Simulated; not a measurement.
Consider GaN in the rock salt structure (space group Fm-3m, No. 225; a = 4.219 Å; a model cell). Axes: x, y, z lie along the cube axes.

Computed with DFT with PBEsol, PAW potentials and a 420 eV plane-wave cutoff, scalar-relativistic without spin-orbit coupling.

Base values:

The pressure is 0.0 kbar and the smallest direct gap is 2.80 eV.

Modification: strain tensor (xx, yy, zz, yz, xz, xy) = (+1.36, +1.50, +1.69, +0.04, +0.14, −0.89) %; the atoms relax in the strained cell.

Question: How does this affect the pressure, energy relative to the base and smallest direct gap?

Answer: The pressure (mean of the normal stresses, compression positive) goes from zero to -93.9 kbar; the energy grows by 15 meV/atom; the smallest direct gap decreases by 0.66 eV, from 2.80 eV to 2.14 eV.

No phonon test of stability was made. The base started in Pnma and relaxed to Fm-3m at this level. This is not the structure that GaN has at room temperature and ambient pressure. A zero or small gap of GaN under strain tensor (xx, yy, zz, yz, xz, xy) = (+1.36, +1.50, +1.69, +0.04, +0.14, −0.89) % can be the functional's error rather than a property of the material.
